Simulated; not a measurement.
Starting geometry of a relaxation of a model of amorphous Al12As12Se36, as a machine-learned potential (CHGNet) left it. It is a model cell: composition and starting density were chosen by hand, and all elements were melted together.

```
CELL_PARAMETERS angstrom
     12.03221     0.00000     0.00000
      0.00000    12.03221     0.00000
      0.00000     0.00000    12.03221
ATOMIC_POSITIONS crystal
  Al 0.18418 0.08909 0.92617
  Al 0.13095 0.93098 0.48137
  Al 0.00688 0.79926 0.28111
  Al 0.16757 0.07509 0.26207
  Al 0.75517 0.36630 0.88239
  Al 0.16821 0.91799 0.72571
  Al 0.43821 0.20955 0.40510
  Al 0.26719 0.39490 0.21746
  Al 0.22765 0.13427 0.58640
  Al 0.63361 0.59968 0.86928
  Al 0.95230 0.91801 0.07877
  Al 0.09724 0.49828 0.37110
  As 0.63326 0.45048 0.12627
  As 0.64585 0.88126 0.89808
  As 0.32522 0.63123 0.15490
  As 0.59213 0.75100 0.60754
  As 0.19106 0.60075 0.65965
  As 0.03467 0.78582 0.88806
  As 0.57608 0.07698 0.58476
  As 0.14993 0.34063 0.87366
  As 0.62093 0.99573 0.08075
  As 0.79939 0.56628 0.29735
  As 0.95643 0.35681 0.73186
  As 0.72381 0.25434 0.35739
  Se 0.30783 0.94751 0.58101
  Se 0.65939 0.64318 0.40604
  Se 0.02568 0.83321 0.61668
  Se 0.70317 0.91921 0.59856
  Se 0.38085 0.62456 0.63306
  Se 0.19628 0.87564 0.29838
  Se 0.12367 0.43213 0.56482
  Se 0.54063 0.03499 0.39263
  Se 0.73674 0.65876 0.70359
  Se 0.89017 0.92365 0.89076
  Se 0.49925 0.75062 0.89141
  Se 0.83472 0.20817 0.78849
  Se 0.76201 0.31001 0.07840
  Se 0.23326 0.89175 0.91555
  Se 0.31730 0.23552 0.91634
  Se 0.86454 0.39694 0.39780
  Se 0.36477 0.27138 0.57691
  Se 0.85893 0.92427 0.25254
  Se 0.22036 0.52407 0.85241
  Se 0.39174 0.46247 0.07344
  Se 0.09767 0.10764 0.74278
  Se 0.57793 0.41980 0.82083
  Se 0.08285 0.12775 0.43657
  Se 0.55853 0.36704 0.34806
  Se 0.32432 0.19566 0.23432
  Se 0.06098 0.09453 0.08978
  Se 0.96953 0.65131 0.40810
  Se 0.07254 0.39890 0.20349
  Se 0.29820 0.54755 0.35413
  Se 0.91604 0.49335 0.86784
  Se 0.72810 0.61057 0.05070
  Se 0.55406 0.06455 0.90365
  Se 0.49902 0.72816 0.20053
  Se 0.70562 0.23210 0.55897
  Se 0.02209 0.72027 0.09248
  Se 0.45285 0.91284 0.13999
```

All values below come from PBE-D3(BJ), scalar-relativistic without spin-orbit coupling, PAW (unnamed code default set, large-core Se) (plane waves to 420 eV). Sampling: one k-point at (1/4, 1/4, 1/4); Fermi-Dirac width 0.05 eV; no spin polarisation. The cell may change its volume and shape.

Neighbours within Al-Al 2.90 Å, Al-As 2.88 Å, Al-Se 2.84 Å, As-As 2.72 Å, As-Se 2.92 Å, Se-Se 2.76 Å count as bonded.

**Question.** What does the relaxation do?

**Answer.** The energy falls by 92 meV/atom in 55 steps, and the largest force component goes from 0.84 to 0.027 eV/Å. Self-consistency was reached. The volume changes by -7.3 %, to 1615.4 Å³ (the energy change holds a step of up to some meV/atom where a fresh plane-wave basis is taken at the new cell). Stress components of up to 0.0 GPa stay. Mean coordination at one set of cut-offs (metal atoms count anions alone where O, N, F or Cl are present): Al 4.17 to 4.25, As 2.75 to 3.17, Se 2.25 to 2.42.

**Question.** Which 12 atoms move most, and how (Å, apart from the cell's own change and a common shift)?

**Answer.** 
```json
[
 {"atom": "Se43", "dx": "1.47", "dy": "-0.52", "dz": "-0.74"},
 {"atom": "As20", "dx": "1.12", "dy": "0.36", "dz": "0.73"},
 {"atom": "As18", "dx": "-1.03", "dy": "0.01", "dz": "-0.70"},
 {"atom": "Se40", "dx": "-0.40", "dy": "0.31", "dz": "1.10"},
 {"atom": "As23", "dx": "1.05", "dy": "-0.05", "dz": "0.58"},
 {"atom": "Al6", "dx": "0.89", "dy": "-0.64", "dz": "-0.42"},
 {"atom": "Se26", "dx": "-0.64", "dy": "-0.07", "dz": "0.98"},
 {"atom": "As13", "dx": "-0.23", "dy": "-0.94", "dz": "-0.60"},
 {"atom": "Se29", "dx": "-0.53", "dy": "0.92", "dz": "-0.35"},
 {"atom": "Se36", "dx": "0.50", "dy": "0.50", "dz": "-0.84"},
 {"atom": "Se28", "dx": "0.83", "dy": "0.00", "dz": "-0.51"},
 {"atom": "As22", "dx": "-0.52", "dy": "-0.02", "dz": "0.77"}
]
```
